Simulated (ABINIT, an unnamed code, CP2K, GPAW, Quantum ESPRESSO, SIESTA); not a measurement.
## TiB2 (P1, 3 atoms in the cell) computed with different codes at matched settings

Self-consistent single point, at a second geometry (lattice scaled by 0.98). First geometry:

```
TiB2
1.0
    1.51500    -2.62406     0.00000
    1.51500     2.62406     0.00000
    0.00000     0.00000     3.23000
Ti B
1 2
Direct
  0.99067   0.99826   0.00354
  0.33601   0.65392   0.47902
  0.67331   0.34782   0.51745
```

Shared settings, as the unnamed code writes them: kpoints.mp_grid.grid = 8 8 7; scf.occupations.method = gaussian; scf.occupations.width = 0.2 eV. Potentials and cutoffs stand in the table.

```tsv
code	model	ΔF from the first geometry (meV/atom)	pressure (GPa)	largest force (eV/Å)	cutoff
ABINIT	PBE, norm-conserving pseudopotentials (PseudoDojo nc-sr-05 PBE standard)	29.1	18.38	1.757	42 Ha
GPAW	PBE, GPAW PAW datasets PBE (gpaw-data 1.0.1)	32.6	–	1.761	900 eV
SIESTA	GGA PBE, numerical atomic orbitals TZP, PseudoDojo PBE standard norm-conserving potentials (rewritten from UPF to PSML)	28.3	18.23	1.789	grid 300 Ry
Quantum ESPRESSO	PBE, SSSP 1.1.2 efficiency (PBE) pseudopotentials	28.9	18.20	1.746	50 Ry
unnamed code	PBE, default PAW files	29.5	18.30	1.752	default
CP2K	PBE, GPW, TZVP-MOLOPT-SR-GTH basis, GTH-PBE potentials (GTH_POTENTIALS)	29.0	18.32	1.745	grid 600 Ry
```

Size of the force on each atom (eV/Å): Sizes of forces hide their directions.

```tsv
code	Ti1	B2	B3
ABINIT	0.683	1.757	1.459
GPAW	0.686	1.761	1.460
SIESTA	0.680	1.789	1.499
Quantum ESPRESSO	0.681	1.746	1.448
unnamed code	0.682	1.752	1.454
CP2K	0.684	1.745	1.445
```

A dash marks a value that a program does not give, or that is left out as unsure.

On the unnamed code's run: spin polarisation is off.

The spread over the programs that give each value: ΔF from the first geometry within 4.3 meV/atom; pressure within 0.18 GPa; largest force within 0.044 eV/Å.

SIESTA and CP2K use small atom-centred bases, whose incompleteness enters pressures, forces and empty levels differently from a plane-wave cutoff. The unnamed code's pressure is given at a fixed set of plane waves, as the other plane-wave codes print theirs; with its correction for the finite basis it is 18.53 GPa (the shift of 0.23 GPa shows how far the cutoff is from converged). The pressure of GPAW is left out: its cutoff lies under the one at which its stress was checked.

The starting cell has typed, rounded lattice constants, without a prior relaxation at this level. Its atoms were displaced at random from the sites of space group no. 191. For this run, on top of that: lattice scaled by 0.98.

Keys are those of the unnamed code.
